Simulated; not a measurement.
Consider this model of amorphous Ti₂₀O₃₈. The frame is taken from the quench, at a set temperature of 300 K (mean kinetic temperature of the stretch 302 K), run with the CHGNet potential and a short-range wall. O atoms were pushed apart under 1.9 Å during the dynamics, to hinder bonds among them. The volume is set by the preparation, not predicted. It is a model cell: composition and starting density were chosen by hand, and all elements were melted together. Formal charges leave 4 electrons over. Levels lie close to the Fermi energy in this frame, and no moments were tried. The stretch lasted under a few ps.

```yaml
crystal:
  lattice:
    - [8.75069, 0.00000, 0.00000]
    - [0.00000, 8.75069, 0.00000]
    - [0.00000, 0.00000, 8.75069]
  atoms:
    - { symbol: Ti, position: [0.80994, 0.42704, 0.23647] }
    - { symbol: Ti, position: [0.37972, 0.28427, 0.73870] }
    - { symbol: Ti, position: [0.53714, 0.01115, 0.61356] }
    - { symbol: Ti, position: [0.55361, 0.63527, 0.71888] }
    - { symbol: Ti, position: [0.27081, 0.01216, 0.28325] }
    - { symbol: Ti, position: [0.83857, 0.05334, 0.30109] }
    - { symbol: Ti, position: [0.80147, 0.98515, 0.93844] }
    - { symbol: Ti, position: [0.67602, 0.74477, 0.40636] }
    - { symbol: Ti, position: [0.52489, 0.19693, 0.11570] }
    - { symbol: Ti, position: [0.71724, 0.36902, 0.55001] }
    - { symbol: Ti, position: [0.10762, 0.49864, 0.55125] }
    - { symbol: Ti, position: [0.40891, 0.78051, 0.06090] }
    - { symbol: Ti, position: [0.92349, 0.83873, 0.62682] }
    - { symbol: Ti, position: [0.86092, 0.57614, 0.88679] }
    - { symbol: Ti, position: [0.20087, 0.54190, 0.90877] }
    - { symbol: Ti, position: [0.25309, 0.88391, 0.69833] }
    - { symbol: Ti, position: [0.10357, 0.23299, 0.10539] }
    - { symbol: Ti, position: [0.01871, 0.22365, 0.76355] }
    - { symbol: Ti, position: [0.42086, 0.52062, 0.27361] }
    - { symbol: Ti, position: [0.00417, 0.74440, 0.20423] }
    - { symbol: O, position: [0.19911, 0.30720, 0.90448] }
    - { symbol: O, position: [0.73002, 0.75445, 0.61391] }
    - { symbol: O, position: [0.70613, 0.49030, 0.74416] }
    - { symbol: O, position: [0.57410, 0.35781, 0.24398] }
    - { symbol: O, position: [0.53964, 0.23241, 0.57105] }
    - { symbol: O, position: [0.02176, 0.48415, 0.77516] }
    - { symbol: O, position: [0.20184, 0.81981, 0.21685] }
    - { symbol: O, position: [0.16473, 0.28691, 0.60916] }
    - { symbol: O, position: [0.11007, 0.73110, 0.58805] }
    - { symbol: O, position: [0.43419, 0.98346, 0.13095] }
    - { symbol: O, position: [0.64026, 0.95938, 0.41544] }
    - { symbol: O, position: [0.83433, 0.24466, 0.68447] }
    - { symbol: O, position: [0.76406, 0.46968, 0.03668] }
    - { symbol: O, position: [0.05805, 0.07514, 0.25133] }
    - { symbol: O, position: [0.91278, 0.47095, 0.49752] }
    - { symbol: O, position: [0.55576, 0.71159, 0.92646] }
    - { symbol: O, position: [0.86299, 0.79666, 0.85159] }
    - { symbol: O, position: [0.80632, 0.24167, 0.37664] }
    - { symbol: O, position: [0.82388, 0.63634, 0.28661] }
    - { symbol: O, position: [0.71439, 0.09997, 0.11246] }
    - { symbol: O, position: [0.03652, 0.62757, 0.03078] }
    - { symbol: O, position: [0.65256, 0.01543, 0.78298] }
    - { symbol: O, position: [0.35554, 0.51645, 0.74337] }
    - { symbol: O, position: [0.50014, 0.26333, 0.90450] }
    - { symbol: O, position: [0.86325, 0.87624, 0.12060] }
    - { symbol: O, position: [0.43661, 0.80056, 0.62905] }
    - { symbol: O, position: [0.35363, 0.06222, 0.75169] }
    - { symbol: O, position: [0.31789, 0.99272, 0.47214] }
    - { symbol: O, position: [0.30440, 0.22393, 0.17755] }
    - { symbol: O, position: [0.91372, 0.87228, 0.40525] }
    - { symbol: O, position: [0.96887, 0.13996, 0.95046] }
    - { symbol: O, position: [0.03925, 0.99698, 0.70073] }
    - { symbol: O, position: [0.58084, 0.55059, 0.47621] }
    - { symbol: O, position: [0.25708, 0.77836, 0.89176] }
    - { symbol: O, position: [0.02218, 0.39621, 0.18310] }
    - { symbol: O, position: [0.25105, 0.52477, 0.38687] }
    - { symbol: O, position: [0.50419, 0.71642, 0.25409] }
    - { symbol: O, position: [0.32928, 0.55200, 0.08359] }
```

All values below come from PBE, scalar-relativistic without spin-orbit coupling (plane waves to 420 eV, PAW). Sampling: one k-point at (1/4, 1/4, 1/4); Fermi-Dirac width 0.02 eV; no spin polarisation. One k-point is coarse where levels lie close to the Fermi energy, as here: forces can move by some tenths of an eV/Å on a denser mesh.

Problem. What static pressure (without the ions' kinetic part) does the frame have on this sampling and cutoff?

Solution. 1.78 GPa

Problem. Give the DFT forces beside those of the CHGNet potential, and the mean absolute difference of the components.

Solution. 
```
atom     Fx     Fy     Fz  Fx CHGNet  Fy CHGNet  Fz CHGNet
----  -----  -----  -----  ---------  ---------  ---------
Ti1    0.28   0.31   0.10       0.30       0.12       0.17
Ti2   -0.06  -0.24   0.63      -0.09      -0.39       0.53
Ti3   -0.63   0.51  -0.27      -0.33       0.43      -0.49
Ti4   -1.06  -0.04   0.71      -0.77       0.24       0.65
Ti5   -0.60   0.09  -0.32      -0.23       0.28      -0.94
Ti6   -0.38  -1.65  -0.49      -0.20      -1.58      -0.67
Ti7    0.49   0.22  -0.17       0.23       0.35      -0.26
Ti8    0.08  -0.30  -0.99       0.10       0.08      -0.80
Ti9   -1.36   0.32  -2.76      -1.23       0.18      -2.25
Ti10  -0.20  -0.10   0.95       0.23      -0.63       0.68
Ti11   0.36  -0.41   0.06       0.28      -0.36      -0.09
Ti12  -0.03  -0.50  -0.64      -0.08      -0.39      -0.39
Ti13   2.12   0.09  -0.31       1.31      -0.19      -0.38
Ti14  -1.01   0.40   0.39      -0.69       0.44       0.01
Ti15   0.67  -0.07   0.02       0.61      -0.04       0.21
Ti16  -0.77  -0.22   0.18      -0.63      -0.09       0.09
Ti17   0.89   0.28  -0.88       0.76       0.10      -0.70
Ti18   0.59   0.32  -2.16       0.68       0.13      -1.71
Ti19   0.08  -0.26   0.95       0.04      -0.18       0.67
Ti20  -0.68   0.68  -0.41      -0.38       0.50      -0.03
O21   -0.19   0.19   0.45      -0.24       0.35       0.29
O22   -1.10  -0.33  -0.26      -0.78      -0.31      -0.01
O23    0.35   0.21  -0.26       0.18       0.27       0.04
O24   -0.23   0.51  -0.15      -0.03       0.46      -0.05
O25   -0.54   0.11   0.63      -0.58       0.27       0.54
O26   -0.12   0.37   0.08      -0.04       0.36       0.20
O27    0.28  -0.35  -0.21       0.03      -0.49      -0.17
O28    0.62   0.83  -0.02       0.53       0.73      -0.07
O29   -0.43  -0.57   0.93      -0.25      -0.47       0.69
O30    0.42  -0.01  -0.30       0.33       0.10      -0.23
O31    0.22   0.62  -0.12       0.05       0.47       0.01
O32    0.65  -0.36   0.12       0.06      -0.21      -0.13
O33    0.47  -0.15  -0.04       0.23      -0.22      -0.11
O34   -0.21   0.91  -0.03      -0.32       0.81       0.14
O35    0.62   0.29  -0.36       0.40       0.44      -0.53
O36   -0.16   0.39  -0.51       0.07       0.15      -0.60
O37    0.44  -0.76  -0.55       0.44      -0.67      -0.39
O38    0.01  -0.20  -0.29      -0.24       0.37      -0.02
O39   -0.31  -0.42  -0.19      -0.35      -0.56      -0.15
O40   -0.14   0.62   0.35      -0.18       0.48       0.22
O41   -0.44   0.41  -0.14      -0.33       0.07      -0.30
O42    0.90  -0.56   0.29       0.80      -0.55       0.48
O43    0.35  -0.16  -0.24       0.24      -0.25      -0.34
O44    0.24   0.04   1.93       0.31       0.19       1.52
O45    0.51   0.20   0.37       0.33       0.17       0.34
O46    0.86  -0.14  -0.08       0.61      -0.18       0.06
O47   -0.38   0.08  -0.35      -0.26      -0.02      -0.30
O48   -0.07   0.40   0.22       0.07       0.27       0.77
O49    0.46  -0.31   0.87       0.25      -0.11       0.83
O50   -0.38   0.01   0.91      -0.09      -0.03       0.69
O51   -0.95  -1.07   1.32      -0.71      -0.83       1.10
O52    0.41   0.85  -0.12       0.41       0.82      -0.03
O53    0.01  -0.09   0.19      -0.09      -0.32       0.33
O54   -0.08   0.07  -0.50      -0.17       0.13      -0.43
O55   -1.08  -0.55   0.88      -0.77      -0.23       0.65
O56   -0.47  -0.38   0.71      -0.38      -0.34       0.73
O57    0.29  -0.17   0.12       0.28      -0.11       0.08
O58    0.39   0.08  -0.22       0.28       0.00      -0.16
```
(forces in eV/Å)
Mean absolute difference 0.164 eV/Å against an r.m.s. DFT component of 0.61 eV/Å.
